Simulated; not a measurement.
The starting structures come from a database of crystals and need not be the phases stable at ambient conditions.

 Where the default PAW files enter, the runs use the earlier of the program's two default sets.

Consider the following.

```yaml
crystal:
  lattice:
    - [3.76694, 0.00000, 0.00000]
    - [0.00000, 6.61621, 0.00000]
    - [1.88347, -1.79349, 5.88641]
  atoms:
    - { symbol: Ti, position: [0.19529, 0.71624, 0.60942] }
    - { symbol: Ti, position: [0.80471, 0.28376, 0.39058] }
    - { symbol: Ti, position: [0.90007, 0.71040, 0.19986] }
    - { symbol: Ti, position: [0.09993, 0.28960, 0.80014] }
    - { symbol: O, position: [0.94165, 0.36998, 0.11670] }
    - { symbol: O, position: [0.05835, 0.63002, 0.88330] }
    - { symbol: O, position: [0.36193, 0.70660, 0.27614] }
    - { symbol: O, position: [0.63807, 0.29340, 0.72386] }
    - { symbol: O, position: [0.86719, 0.00471, 0.26562] }
    - { symbol: O, position: [0.13281, 0.99529, 0.73438] }
    - { symbol: O, position: [0.26349, 0.34750, 0.47302] }
    - { symbol: O, position: [0.73651, 0.65250, 0.52698] }
```

Space group of this cell: C2/m. The cell is taken as given; by r2SCAN its mean pressure is -5.6 GPa.

Computed with r2SCAN (plane waves, PAW).

The current runs along the normal of the first two printed vectors; no spin-orbit coupling. Scaled by the factor s: the length along the current (ions clamped). Meshes 8×6×8 and 8×6 across the current in all rows. κ is read at a point of an energy grid near mid-gap: 1.52, 1.575 and 1.575 eV above the valence top, from the first row to the last.

```
s     mean pressure (GPa)  slowest mid-gap decay constant κ (1/Å)
----  -------------------  --------------------------------------
0.97                  1.0                                   0.406
1.00                 -5.6                                   0.396
1.03                -10.7                                       ?
```

Q: Take the slope of the slowest mid-gap decay constant κ against ln s from the two given rows, extrapolate to s = 1.03, and say what the run there gives.

A: Slope = (0.406 − 0.396) / ln 0.97 = -0.328 1/Å. The line gives 0.396 + (-0.328) × ln 1.03 = 0.386 1/Å. The run gives 0.388 1/Å, 0.002 1/Å over the line. So small a difference may come from rounding and the energy grid, and is no sign of curvature.
